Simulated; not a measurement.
Take CdGa2Se4 (space group I-4, No. 82; a = 5.868 Å, c = 10.979 Å) as the base. Axes: x, y, z lie along a, b, c of the conventional cell.

Computed with PBE (plane waves to 420 eV, PAW, no spin-orbit coupling).

The change: uniaxial strain ε_xx = −1.50 %, all other strain components held at zero, atoms relaxed at fixed cell.

### Question
What happens to the energy relative to the base?

### Answer
The energy goes up by 0.9 meV/atom.

### Question
What does the calculation give for the valley order after the change?

### Answer
The valley order (the lowest conduction-band minima on the path, energy above the VBM, named in the base's zone) comes out as Γ 1.33 eV; X (0, 0, 1/2) 2.06 eV; X (1/2, 1/2, 0) 2.06 eV; M (1/2, 1/2, 1/2) 2.55 eV.

The levels and masses belong to the bands next to the band gap. No phonon test of stability was made.

The program is an electronic-structure code.
